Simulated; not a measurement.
**One system, several functionals: Si (diamond structure), {100} plane, cut in the gap of 1.37 Å, slip along 1/2<110>**

Plane waves (420 eV; r2SCAN 500 eV), PAW. Every level runs on PBE's geometry and lattice, references too; where a level's own lattice differs, its energies carry a bias. One fault in a tilted cell, atoms relaxed along the normal alone, height held. The relaxation kept the symmetry of its start, so a lower minimum of less symmetry isn't excluded. Γ-centred 7×7×2 mesh, Fermi-Dirac smearing of 0.05 eV. Scalar-relativistic, no spin-orbit coupling.

```csv
level,"highest fault energy of the shifts 1/6, 1/3, 1/2 and 2/3 (J/m²)",pressure of the bulk reference at PBE's lattice (GPa),cost of a single point against PBEsol's (rough)
LDA,2.46,-3.3,0.9
PBEsol,2.33,-1.8,1
PBE,2.47,0.0,like PBEsol
r2SCAN,3.03,-1.3,2
```
